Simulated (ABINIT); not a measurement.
ABINIT 10.0.3, DFT, PBE, plane waves, JTH v2.0 PBE PAW: wurtzite ZnO (Zn4O4), 8 atoms. Basis and mesh were picked for this test and aren't claimed converged.

```yaml
cell: 6.50, 3.25, 5.21 Å; 90, 90, 120°
task: scf
ecut: 22 Ha
pawecutdg: 44 Ha
nband: 40
k mesh (ngkpt): 6×6×6
shiftk: 0×0×0
nstep: 100
tolvrs: 1e-09
occopt: 7
tsmear: 0.002 Ha
diemac: 12
prtwf: 0
prtden: 0
paral_kgb: 1
ranks over bands (npband): 1
ranks over FFT planes (npfft): 1
bands a rank in one block (bandpp): 40
wfoptalg: 114
nline: 4 (default)
iscf: 17 (default)
npulayit: 7 (default)
diemix: 0.7 (default)
dielng: 1.07748 (default)
kptopt: 1 (default)
k-points after symmetry: 64
bands: 40
symmetry_operations: 8
```

Machine: one whole node, AMD EPYC (Zen 5), 96 cores on 1 socket, no SMT, 12 L3 cache groups; 94 cores' worth of CPU time may be used.

Times are wall-clock medians of two to five runs, from launch to exit, with nothing else on the machine. Processes are pinned to neighbouring cores unless said otherwise. The times hold for this build (conda-forge: MPICH, OpenBLAS, FFTW3, no OpenMP, no ScaLAPACK). Scratch files lie in a memory file system.

The candidates, on 32 cores each, agree within 1.0 meV/atom in energy, 10 meV/Å in forces (largest component), 0.050 GPa in pressure:
A. 16 ranks × 2 threads, np_spkpt = 16
B. 4 ranks × 8 threads, np_spkpt = 4
C. 8 ranks × 4 threads, np_spkpt = 8
D. 32 ranks, np_spkpt = 32

### Question
Which choice gives the shortest wall time?

### Answer
D (32 ranks, np_spkpt = 32), 13 s. At the other end B takes 4.0× as long.

```json
[
 {"candidate": "D", "wall time": "13 s", "repeats": "2 runs within 1 %", "SCF iterations": "11"},
 {"candidate": "A", "wall time": "18 s", "repeats": "2 runs within 1 %", "SCF iterations": "11"},
 {"candidate": "C", "wall time": "28 s", "repeats": "2 runs within 1 %", "SCF iterations": "11"},
 {"candidate": "B", "wall time": "51 s", "repeats": "2 runs within 1 %", "SCF iterations": "11"}
]
```

From the slowest to the fastest: The largest move is in solving the bands at each k-point (vtowfk): 46 s to 9.3 s. What the program resolved moves too: np_spkpt from 4 to 32.
